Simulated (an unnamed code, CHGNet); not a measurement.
For MoSi2 (P6₂22, No. 180, 9 atoms in the cell; start mp-8938; the hexagonal C40 form, CrSi2 type, not the stable tetragonal one), the machine-learned potential CHGNet 0.3.0 (trained on PBE and PBE+U data) gives:

```
Property                       Result
---------------------  --------------
lattice parameter a           4.609 Å
lattice parameter c           6.650 Å
enthalpy of formation  -0.570 eV/atom
```

Task: What does PBE-D4 (unnamed code, PAW) give for the same quantities?

Result: 
- lattice constant a: 4.566 Å (falls by 0.9 %)
- lattice parameter c: 6.554 Å (falls by 1.4 %)
- formation enthalpy: -0.600 eV/atom (moves by -0.030 eV/atom)

Changes are worked out from the printed values.

Unless a cell is named, each level is at its own relaxed cell (CHGNet 0.3.0 13.59, PBE-D4 13.15 Å³/atom).

Caveats: the energies of CHGNet 0.3.0 can hold anion corrections fitted to measured formation enthalpies (CHGNet 0.3.0); the relaxation could not lower the start's symmetry, so the cell can be a saddle point above a distorted one (CHGNet 0.3.0, PBE-D4). The unnamed code's density-functional and Hartree–Fock values are scalar-relativistic unless marked +SOC, with PAW data made under PBE.

A start named mp-… is a Materials Project structure, which need not be a measured phase.
